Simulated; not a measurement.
Start of a relaxation of hcp Y (0 0 1) on 3C silicon carbide (1 1 1) (film strained to the substrate, started from cuts of the bulks and a machine-learned relaxation), prepared with a machine-learned potential:

```yaml
crystal:
  lattice:
    - [6.19426, 0.00000, -0.01621]
    - [3.09713, 5.36438, 0.02544]
    - [2.63747, 1.73816, 26.83238]
  atoms:
    - { symbol: C, position: [0.94633, 0.12175, 0.03213] }
    - { symbol: C, position: [0.33677, 0.36935, 0.02793] }
    - { symbol: C, position: [0.94765, 0.90012, 0.03587] }
    - { symbol: C, position: [0.55806, 0.75985, 0.02843] }
    - { symbol: C, position: [0.58656, 0.93598, 0.12224] }
    - { symbol: C, position: [0.11887, 0.89826, 0.12431] }
    - { symbol: C, position: [0.59277, 0.41160, 0.12193] }
    - { symbol: C, position: [0.07408, 0.42073, 0.11894] }
    - { symbol: C, position: [0.24074, 0.54091, 0.21602] }
    - { symbol: C, position: [0.73764, 0.54999, 0.21541] }
    - { symbol: C, position: [0.23930, 0.05072, 0.21638] }
    - { symbol: C, position: [0.74429, 0.04570, 0.21649] }
    - { symbol: C, position: [0.88538, 0.17966, 0.31053] }
    - { symbol: C, position: [0.38692, 0.17750, 0.31027] }
    - { symbol: C, position: [0.88708, 0.67716, 0.31028] }
    - { symbol: C, position: [0.38557, 0.67875, 0.30977] }
    - { symbol: C, position: [0.53319, 0.80967, 0.40392] }
    - { symbol: C, position: [0.03229, 0.81121, 0.40508] }
    - { symbol: C, position: [0.52668, 0.31332, 0.40429] }
    - { symbol: C, position: [0.03235, 0.30854, 0.40521] }
    - { symbol: C, position: [0.15992, 0.45111, 0.50042] }
    - { symbol: C, position: [0.67575, 0.43711, 0.49598] }
    - { symbol: C, position: [0.18921, 0.93653, 0.50004] }
    - { symbol: C, position: [0.67573, 0.95317, 0.49594] }
    - { symbol: Si, position: [0.92862, 0.77163, 0.10111] }
    - { symbol: Si, position: [0.46476, 0.75067, 0.09541] }
    - { symbol: Si, position: [0.93076, 0.22851, 0.09920] }
    - { symbol: Si, position: [0.40720, 0.28424, 0.09427] }
    - { symbol: Si, position: [0.57937, 0.38694, 0.19214] }
    - { symbol: Si, position: [0.07431, 0.39024, 0.19065] }
    - { symbol: Si, position: [0.57716, 0.89495, 0.19234] }
    - { symbol: Si, position: [0.08635, 0.88339, 0.19346] }
    - { symbol: Si, position: [0.22402, 0.02141, 0.28675] }
    - { symbol: Si, position: [0.72625, 0.01950, 0.28692] }
    - { symbol: Si, position: [0.22558, 0.51848, 0.28643] }
    - { symbol: Si, position: [0.72477, 0.52094, 0.28615] }
    - { symbol: Si, position: [0.87380, 0.65038, 0.38096] }
    - { symbol: Si, position: [0.36931, 0.65358, 0.38040] }
    - { symbol: Si, position: [0.86804, 0.15353, 0.38130] }
    - { symbol: Si, position: [0.36951, 0.15214, 0.38078] }
    - { symbol: Si, position: [0.49882, 0.29361, 0.47494] }
    - { symbol: Si, position: [0.01854, 0.27737, 0.47590] }
    - { symbol: Si, position: [0.52288, 0.78206, 0.47361] }
    - { symbol: Si, position: [0.01853, 0.78929, 0.47580] }
    - { symbol: Si, position: [0.31132, 0.84333, 0.56825] }
    - { symbol: Si, position: [0.65915, 0.95179, 0.56542] }
    - { symbol: Si, position: [0.00431, 0.49729, 0.56751] }
    - { symbol: Si, position: [0.65916, 0.38924, 0.56540] }
    - { symbol: Y, position: [0.32091, 0.30190, 0.64289] }
    - { symbol: Y, position: [0.96044, 0.98218, 0.64368] }
    - { symbol: Y, position: [0.63898, 0.63672, 0.65462] }
    - { symbol: Y, position: [0.96780, 0.58882, 0.75831] }
    - { symbol: Y, position: [0.62400, 0.25010, 0.76055] }
    - { symbol: Y, position: [0.28599, 0.93209, 0.75943] }
    - { symbol: Y, position: [0.28200, 0.19476, 0.87139] }
    - { symbol: Y, position: [0.95847, 0.85372, 0.86774] }
    - { symbol: Y, position: [0.62955, 0.52327, 0.86746] }
    - { symbol: Y, position: [0.95520, 0.45850, 0.99587] }
    - { symbol: Y, position: [0.61556, 0.07547, 0.98250] }
    - { symbol: Y, position: [0.30252, 0.73272, 0.98244] }
```

Method: PBE (plane waves to 420 eV, PAW). Scalar-relativistic, without spin–orbit coupling; the runs are not spin-polarised. Its k-point mesh 5×5×1, Fermi–Dirac width 0.05 eV.

Held fixed: cell quantities a, b, gamma; free forces relaxed under 0.04 eV/Å.

Problem. What does it relax into, and how much energy is released?

Solution. The energy falls by 1.185 eV, and the end has space group P1.

```yaml
crystal:
  lattice:
    - [6.19424, 0.00005, -0.02115]
    - [3.09727, 5.36388, 0.07193]
    - [2.61689, 1.98105, 27.14234]
  atoms:
    - { symbol: C, position: [0.93020, 0.12305, 0.03064] }
    - { symbol: C, position: [0.35238, 0.41013, 0.02965] }
    - { symbol: C, position: [0.93349, 0.89982, 0.03823] }
    - { symbol: C, position: [0.53970, 0.80424, 0.03109] }
    - { symbol: C, position: [0.58312, 0.94499, 0.12405] }
    - { symbol: C, position: [0.10576, 0.91435, 0.12629] }
    - { symbol: C, position: [0.58648, 0.42850, 0.12330] }
    - { symbol: C, position: [0.07619, 0.42988, 0.12192] }
    - { symbol: C, position: [0.23694, 0.55105, 0.21718] }
    - { symbol: C, position: [0.73293, 0.55897, 0.21668] }
    - { symbol: C, position: [0.23562, 0.05736, 0.21792] }
    - { symbol: C, position: [0.73948, 0.05523, 0.21740] }
    - { symbol: C, position: [0.88415, 0.18241, 0.31080] }
    - { symbol: C, position: [0.38685, 0.17955, 0.31072] }
    - { symbol: C, position: [0.88750, 0.67956, 0.31045] }
    - { symbol: C, position: [0.38498, 0.68114, 0.31021] }
    - { symbol: C, position: [0.53944, 0.80375, 0.40298] }
    - { symbol: C, position: [0.03605, 0.80757, 0.40398] }
    - { symbol: C, position: [0.52964, 0.30857, 0.40411] }
    - { symbol: C, position: [0.03650, 0.30264, 0.40411] }
    - { symbol: C, position: [0.16521, 0.43963, 0.49844] }
    - { symbol: C, position: [0.68332, 0.42606, 0.49578] }
    - { symbol: C, position: [0.20048, 0.92217, 0.49777] }
    - { symbol: C, position: [0.68309, 0.93844, 0.49575] }
    - { symbol: Si, position: [0.92305, 0.77916, 0.10375] }
    - { symbol: Si, position: [0.44515, 0.77170, 0.09767] }
    - { symbol: Si, position: [0.92346, 0.24878, 0.10210] }
    - { symbol: Si, position: [0.41189, 0.29252, 0.09633] }
    - { symbol: Si, position: [0.57369, 0.39856, 0.19316] }
    - { symbol: Si, position: [0.06982, 0.39895, 0.19320] }
    - { symbol: Si, position: [0.57146, 0.90564, 0.19359] }
    - { symbol: Si, position: [0.08050, 0.89470, 0.19493] }
    - { symbol: Si, position: [0.22256, 0.02588, 0.28732] }
    - { symbol: Si, position: [0.72452, 0.02429, 0.28704] }
    - { symbol: Si, position: [0.22446, 0.52212, 0.28683] }
    - { symbol: Si, position: [0.72256, 0.52589, 0.28666] }
    - { symbol: Si, position: [0.87641, 0.64762, 0.38020] }
    - { symbol: Si, position: [0.37261, 0.65062, 0.37990] }
    - { symbol: Si, position: [0.87011, 0.15124, 0.38057] }
    - { symbol: Si, position: [0.37324, 0.14856, 0.38015] }
    - { symbol: Si, position: [0.50935, 0.28100, 0.47400] }
    - { symbol: Si, position: [0.02266, 0.26927, 0.47396] }
    - { symbol: Si, position: [0.53024, 0.77122, 0.47219] }
    - { symbol: Si, position: [0.02248, 0.77904, 0.47389] }
    - { symbol: Si, position: [0.27541, 0.84764, 0.56696] }
    - { symbol: Si, position: [0.66787, 0.91896, 0.56539] }
    - { symbol: Si, position: [0.05967, 0.45583, 0.56744] }
    - { symbol: Si, position: [0.66813, 0.38572, 0.56535] }
    - { symbol: Y, position: [0.34922, 0.27063, 0.64922] }
    - { symbol: Y, position: [0.95845, 0.96612, 0.64874] }
    - { symbol: Y, position: [0.65319, 0.61549, 0.64798] }
    - { symbol: Y, position: [0.96821, 0.55636, 0.75659] }
    - { symbol: Y, position: [0.63578, 0.22100, 0.75778] }
    - { symbol: Y, position: [0.29778, 0.89066, 0.75581] }
    - { symbol: Y, position: [0.27874, 0.17799, 0.86085] }
    - { symbol: Y, position: [0.94885, 0.83287, 0.86303] }
    - { symbol: Y, position: [0.61739, 0.51021, 0.85938] }
    - { symbol: Y, position: [0.94430, 0.49665, 0.00482] }
    - { symbol: Y, position: [0.60562, 0.11654, 0.98096] }
    - { symbol: Y, position: [0.28879, 0.77497, 0.98260] }
```
